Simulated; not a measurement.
S vacancy (broken-bond start) in zinc-blende ZnS (start: the S site; a neighbour pushed 0.95 Å away from the vacancy; 64-site cell, 2×2×2 shifted sampling). These are PBE, PAW (plane waves to 420 eV) values and carry that method's errors. Total energies of the localised charge states, counted from that of charge +2, and their image corrections (point charge with alignment); the host's valence-band maximum lies at 5.506 eV on the cells' energy zero and its gap is 2.01 eV.

| charge | moment (μB) | E − E(first) (eV) | correction (eV) |
|---|---|---|---|
| +2 | not spin-polarised | 0.000 | 0.331 |
| +1 | 1.0 | 7.383 | 0.002 |
| 0 | not spin-polarised | 13.665 | 0.007 |

Question: Derive the transition levels above the valence-band maximum and say which of them are thermodynamic.

Answer: A level is the Fermi energy at which two charges have equal formation energy: ε(q/q′) = [E(q′) + corr(q′) − E(q) − corr(q)] / (q − q′) − E_VBM.
ε(+2/+1) = [(7.383 + 0.002) − (0.000 + 0.331)] / 1 − 5.506 = 1.55 eV
ε(+1/0) = [(13.665 + 0.007) − (7.383 + 0.002)] / 1 − 5.506 = 0.78 eV
Charge +1 lies above the lower envelope where its neighbours cross, so the level that counts is ε(+2/0) = [(13.665 + 0.007) − (0.000 + 0.331)] / 2 − 5.506 = 1.17 eV.
Thermodynamic levels at least 0.1 eV inside the gap: (+2/0) at 1.17 eV. They hold to tenths of an eV in this cell. Charges with a result: +2, +1, 0. Others weren't obtained, and one of them could lie lower, also by skipping a charge. The geometries come from one start. Flagged in the runs: a strain field that reaches the edge of the cell.
